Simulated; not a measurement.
## PbTiO3 (space group P4mm, No. 99)

```xyz
5
Lattice="3.8604 0.0000 0.0000 0.0000 3.8604 0.0000 0.0000 0.0000 4.2601" Properties=species:S:1:pos:R:3 pbc="T T T"
Ti     1.9302     1.9302     1.9847
Pb     0.0000     0.0000     0.0255
O      1.9302     1.9302     3.7462
O      1.9302     0.0000     1.6077
O      0.0000     1.9302     1.6077
```

The values are results of PBEsol/PAW, no spin-orbit coupling, not measurements. Settings: 9×9×8 k-points, 0.05 eV Fermi–Dirac smearing.

| Property | Result |
|---|---|
| Volume per atom | 12.70 Å³ |
| Density | 7.93 g/cm³ |
| Band gap | 1.70 eV, indirect, X → Z |
| Total energy | -3183.119 eV/atom (σ→0; compares only within this code and set-up) |

With Pb present, leaving out spin-orbit coupling can change the band edges. Whether these cells are dynamically stable was not tested. The final runs are not spin-polarised.
